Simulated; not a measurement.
We look at the reaction energy. Reaction: TiO2 (rutile) + BaO (rock salt) → BaTiO3 (cubic perovskite). A negative value means that the right-hand side lies lower.

BaTiO3 (cubic perovskite, Pm-3m), 5 atoms in the cell; spin state with PBE: run without spin, k-point mesh 8×8×8 on the run's own vectors.
```xyz
5
Lattice="4.0192 0.0000 0.0000 0.0000 4.0192 0.0000 0.0000 0.0000 4.0192" Properties=species:S:1:pos:R:3 pbc="T T T"
Ba     0.0000     0.0000     0.0000
Ti     2.0096     2.0096     2.0096
O      2.0096     2.0096     0.0000
O      2.0096     0.0000     2.0096
O      0.0000     2.0096     2.0096
```

TiO2 (rutile, P4₂/mnm), 6 atoms in the cell; spin state with PBE: run without spin, k-point mesh 12×8×8 on the run's own vectors.
Space group P4₂/mnm (No. 136); a = b = 4.6436 Å, c = 2.9637 Å, α = β = γ = 90.00°

```csv
atom,site,symmetry,x,y,z
Ti,2b,m.mm,0.0000,0.0000,0.5000
O,4g,m.2m,0.3051,0.3051,0.5000
```

BaO (rock salt, Fm-3m), 2 atoms in the cell, k-point mesh 10×10×10 on the run's own vectors.
```yaml
crystal:
  lattice:
    - [0.00000, 2.78651, 2.78651]
    - [2.78651, 0.00000, 2.78651]
    - [2.78651, 2.78651, 0.00000]
  atoms:
    - { symbol: Ba, position: [0.00000, 0.00000, 0.00000] }
    - { symbol: O, position: [0.50000, 0.50000, 0.50000] }
```

Plane-wave PAW calculations with the program, its PAW set soft_1, cutoff 420 eV, 500 eV for r2SCAN. The structures are at rest with PBE; other levels are single points on them. HSE06 runs on coarser k-point meshes, mended by the PBE difference between the two meshes. Neutral cells; Fermi-Dirac smearing of at most 0.05 eV in the solids, energies taken to zero width. The lattices are those relaxed with PBE, so at other levels the solids can be strained, which adds to the spread. A dispersion term (D3(BJ), or D4 for r2SCAN) was computed beside these levels and is taken off wherever the name lacks it. Space groups of crystals are read within 0.01 Å. Nuclei at rest; no vibrational terms. Cells are local rest points, mostly with their start's symmetry. Spin-orbit coupling is left out.

Question: Give the value at the level HSE06.

Answer: -1.42 eV, for TiO2 (rutile) + BaO (rock salt) → BaTiO3 (cubic perovskite).

Question: How does the value move with the functional?

Answer: 
```tsv
Method	value (eV)	less HSE06
r2SCAN	-1.55	-0.13
```

The levels shown span 0.13 eV, from r2SCAN (-1.55) to HSE06 (-1.42).
